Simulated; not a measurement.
**PBE against PBEsol: Si, pressure 0.3 GPa**

Base system: Si (space group Ia-3, No. 206; a = 6.6583 Å).

(Cell as relaxed with PBE.)

Levels (PAW, earlier PAW set): PBE (420 eV, scalar-relativistic without spin-orbit coupling); PBEsol (420 eV, no spin-orbit coupling).

Each level relaxes its own structure.

| base | PBE | PBEsol |
|---|---|---|
| volume per atom | 18.45 Å³ | 17.98 Å³ |
| lattice parameter a | 12.582 bohr | 12.475 bohr |
| band gap | zero | zero |

Perturbation: cell and atoms relaxed at a pressure of 0.3 GPa.

```csv
quantity,PBE,PBEsol
shortest interatomic distance,4.420 bohr,4.420 bohr
band gap,zero,zero
```

The two agree on the shortest interatomic distance and band gap. Neither level is exact; PBEsol is the comparison here, not a measurement.

Load acts through the strain it causes; cell and atoms are relaxed under it. Whether these cells are dynamically stable was not tested. This is not the structure that Si has at room temperature and ambient pressure. The zero or small gap of Si can change with the level of theory.
